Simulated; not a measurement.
The parent structure is YN in the rock salt structure (space group Fm-3m, No. 225; a = 4.8198 Å). Axes: x, y, z lie along the cube axes.

Calculations: unnamed code, LDA, PAW, cutoff 420 eV, no spin-orbit coupling.

Strains are applied to the cell and any free atomic positions relax.

One change was made to it. Results:

| quantity | base | after |
|---|---|---|
| energy relative to the base (free energy F) | 0 meV/atom | +2.9 meV/atom |
| pressure (mean of the normal stresses, compression positive) | 0.0 GPa | 0.0 GPa |

Task: Which change produced these results?
A. tensor shear ε_xy = +2.00 %
B. tensor shear ε_xy = +1.14 %
C. tensor shear ε_xy = +0.86 %

Result: B, tensor shear ε_xy = +1.14 %. For comparison, the energy relative to the base in the other runs: tensor shear ε_xy = +2.00 % gives +9.0 meV/atom; tensor shear ε_xy = +0.86 % gives +1.7 meV/atom.

The mesh was chosen for an insulator and is coarse for the gapless case. Whether these cells are dynamically stable was not tested. All final runs are without spin polarisation.
